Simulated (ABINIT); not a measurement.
## Input and output of a self-consistent single point for Al3Sc (Pm-3m, 4 atoms in the cell) (ABINIT)

Method of the run: PBE, norm-conserving pseudopotentials (PseudoDojo nc-sr-05 PBE standard) (plane waves; ABINIT).

Input as run:

```
# Al3Sc, PseudoDojo nc-sr-05 PBE standard
pp_dirpath "./"
pseudos "Sc.upf, Al.upf"
acell 4.0782700000 4.0782700000 4.0782700000 Angstrom
rprim
         1.0000000000    0.0000000000    0.0000000000
         0.0000000000    1.0000000000    0.0000000000
         0.0000000000    0.0000000000    1.0000000000
natom 4
ntypat 2
znucl 21 13
typat 1 2 2 2
xcart
         0.0000000000    0.0000000000    0.0000000000
         0.0000000000    2.0391350000    2.0391350000
         2.0391350000    0.0000000000    2.0391350000
         2.0391350000    2.0391350000    0.0000000000
      Angstrom
ecut 39
occopt 7
tsmear 0.272 eV
nband 15
kptopt 1
ngkpt 8 8 8
nshiftk 1
shiftk 0 0 0
nstep 100
tolvrs 1.0e-11
prtwf 0
prtden 0
```

The program printed (abridged):

```
 Symmetries : space group Pm -3 m (#221); Bravais cP (primitive cubic)

 -outvars: echo values of preprocessed input variables --------
            acell      7.7068133960E+00  7.7068133960E+00  7.7068133960E+00 Bohr
             ecut      3.90000000E+01 Hartree
              ixc     -101130
         kptrlatt        8    0    0      0    8    0      0    0    8
          kptrlen      6.16545072E+01
            natom           4
            nband          15
            ngfft          45      45      45
             nkpt          35
            nstep         100
             nsym          48
           ntypat           2
           occopt           7
          spgroup         221
           tolvrs      1.00000000E-11
           tsmear      9.99581651E-03 Hartree
            typat      1  2  2  2
             xred      0.0000000000E+00  0.0000000000E+00  0.0000000000E+00
                       0.0000000000E+00  5.0000000000E-01  5.0000000000E-01
                       5.0000000000E-01  0.0000000000E+00  5.0000000000E-01
                       5.0000000000E-01  5.0000000000E-01  0.0000000000E+00
            znucl       21.00000   13.00000

== DATASET  1 ==================================================================

 Real(R)+Recip(G) space primitive vectors, cartesian coordinates (Bohr,Bohr^-1):
 R(1)=  7.7068134  0.0000000  0.0000000  G(1)=  0.1297553  0.0000000  0.0000000
 R(2)=  0.0000000  7.7068134  0.0000000  G(2)=  0.0000000  0.1297553  0.0000000
 R(3)=  0.0000000  0.0000000  7.7068134  G(3)=  0.0000000  0.0000000  0.1297553
 Unit cell volume ucvol=  4.5774597E+02 bohr^3
 Angles (23,13,12)=  9.00000000E+01  9.00000000E+01  9.00000000E+01 degrees

 getcut: wavevector=  0.0000  0.0000  0.0000  ngfft=  45  45  45
         ecut(hartree)=     39.000   => boxcut(ratio)=   2.03086

12 -101130 2 -1 1662                          pspcod,pspxc,lmax,lloc,mmax
     nproj     2     2     2

12 -101130 2 -1 1876                          pspcod,pspxc,lmax,lloc,mmax
     nproj     2     2     2

   5.14496558E+02                                ecore*ucvol(ha*bohr**3)

_setup2: Arith. and geom. avg. npw (full set) are    5325.971    5325.954

--- !BeginCycle
solver: {iscf: 7, nstep: 100, nline: 4, wfoptalg: 0, }
tolerances: {tolvrs: 1.00E-11, }
...

     iter   Etot(hartree)      deltaE(h)  residm     vres2
 ETOT  1  -55.333647078785    -5.533E+01 1.583E-01 6.007E+01
 ETOT  2  -55.305449139255     2.820E-02 4.291E-02 7.098E+02
 ETOT  3  -55.399049829016    -9.360E-02 9.873E-03 1.076E+02
 ETOT  4  -55.414840970272    -1.579E-02 4.323E-03 3.712E-01
 ETOT  5  -55.414927257582    -8.629E-05 1.896E-03 1.110E-03
 ETOT  6  -55.414928709305    -1.452E-06 1.600E-03 2.094E-03
 ETOT  7  -55.414929099917    -3.906E-07 6.382E-04 1.121E-04
 ETOT  8  -55.414929123101    -2.318E-08 7.761E-04 1.703E-06
 ETOT  9  -55.414929123856    -7.557E-10 4.616E-04 4.392E-09
 ETOT 10  -55.414929123914    -5.763E-11 6.801E-04 2.889E-09
 ETOT 11  -55.414929123912     1.933E-12 3.319E-04 9.688E-10
 ETOT 12  -55.414929123911     9.237E-13 5.014E-04 9.616E-12

 At SCF step   12       vres2   =  9.62E-12 < tolvrs=  1.00E-11 =>converged.

 Cartesian components of stress tensor (hartree/bohr^3)
  sigma(1 1)= -5.77578596E-05  sigma(3 2)=  0.00000000E+00
  sigma(2 2)= -5.77578596E-05  sigma(3 1)=  0.00000000E+00
  sigma(3 3)= -5.77578596E-05  sigma(2 1)=  0.00000000E+00

 ----iterations are completed or convergence reached----

 reduced coordinates (array xred) for    4 atoms
       0.000000000000      0.000000000000      0.000000000000
       0.000000000000      0.500000000000      0.500000000000
       0.500000000000      0.000000000000      0.500000000000
       0.500000000000      0.500000000000      0.000000000000
 cartesian forces (eV/Angstrom) at end:
    1     -0.00000000000000    -0.00000000000000    -0.00000000000000
    2     -0.00000000000000    -0.00000000000000    -0.00000000000000
    3     -0.00000000000000    -0.00000000000000    -0.00000000000000
    4     -0.00000000000000    -0.00000000000000    -0.00000000000000
 frms,max,avg= 0.0000000E+00 0.0000000E+00   0.000E+00  0.000E+00  0.000E+00 e/A
 length scales=  7.706813395964  7.706813395964  7.706813395964 bohr
              =  4.078270000000  4.078270000000  4.078270000000 angstroms
 Fermi (or HOMO) energy (hartree) =   0.28645   Average Vxc (hartree)=  -0.37679
 Eigenvalues (hartree) for nkpt=  35  k points:
 kpt#   1, nband= 15, wtk=  0.00195, kpt=  0.0000  0.0000  0.0000 (reduced coord)
  -1.51362   -0.73091   -0.73091   -0.73091   -0.08406    0.18935    0.18935    0.21876
   0.21876    0.21876    0.33233    0.33400    0.33400    0.33400    0.46344
      occupation numbers for kpt#   1
   2.00000    2.00000    2.00000    2.00000    2.00000    2.00000    2.00000    2.00000
   2.00000    2.00000    0.00000    0.00000    0.00000    0.00000    0.00000
 prteigrs : prtvol=0 or 1, do not print more k-points.

--- !EnergyTerms
comment             : Components of total free energy in Hartree
kinetic             :  2.05697979887777E+01
hartree             :  1.42399162027627E+01
xc                  : -1.14392563599771E+01
Ewald energy        : -3.67671710599052E+01
psp_core            :  1.12397834207407E+00
local_psp           : -4.65943044483194E+01
non_local_psp       :  3.45388703973358E+00
internal            : -5.54131522948537E+01
'-kT*entropy'       : -1.77682905736337E-03
total_energy        : -5.54149291239111E+01
total_energy_eV     : -1.50791690796544E+03
band_energy         : -5.68013480676554E+00
...

-Cartesian components of stress tensor (GPa)         [Pressure=  1.6993E+00 GPa]
- sigma(1 1)= -1.69929461E+00  sigma(3 2)=  0.00000000E+00
- sigma(2 2)= -1.69929461E+00  sigma(3 1)=  0.00000000E+00
- sigma(3 3)= -1.69929461E+00  sigma(2 1)=  0.00000000E+00

 Calculation completed.
```

The run converged in 12 iterations.

The starting cell has typed, rounded lattice constants, without a prior relaxation at this level. Its lattice was rescaled by a random factor within 2.5 % of one.

Cost on one core of a shared machine: roughly 3 min.
